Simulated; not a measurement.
**BN, pressure series**

Consider BN in the h-BN type structure (space group P6_3/mmc, No. 194; layered, stacked along the Cartesian z axis).

```
BN
1.0
    2.50644     0.00000     0.00000
   -1.25322     2.17064     0.00000
    0.00000     0.00000     6.61469
B N
2 2
Direct
  0.33333   0.66667   0.25000
  0.66667   0.33333   0.75000
  0.33333   0.66667   0.75000
  0.66667   0.33333   0.25000
```

Cell and atoms are relaxed at each pressure.

Computed with plane-wave PAW DFT at the PBE-D3(BJ) level (unnamed code 420 eV), no spin-orbit coupling.

Candidates:
(a) pressure 45 GPa
(b) pressure 9 GPa
(c) pressure 18 GPa

For the base:

| Item | Result |
|---|---|
| Band gap | 4.24 eV |

### Question
Order them by band gap, highest first.

### Answer
(b) pressure 9 GPa (4.04 eV), (c) pressure 18 GPa (3.95 eV), (a) pressure 45 GPa (3.72 eV)

From pressure 18 GPa on, the axis ratios lie over 15 % from the base's, so the cell there is far from its starting form. Load acts through the strain it causes; cell and atoms are relaxed under it. Whether these cells are dynamically stable was not tested. No other phases were tried under pressure.
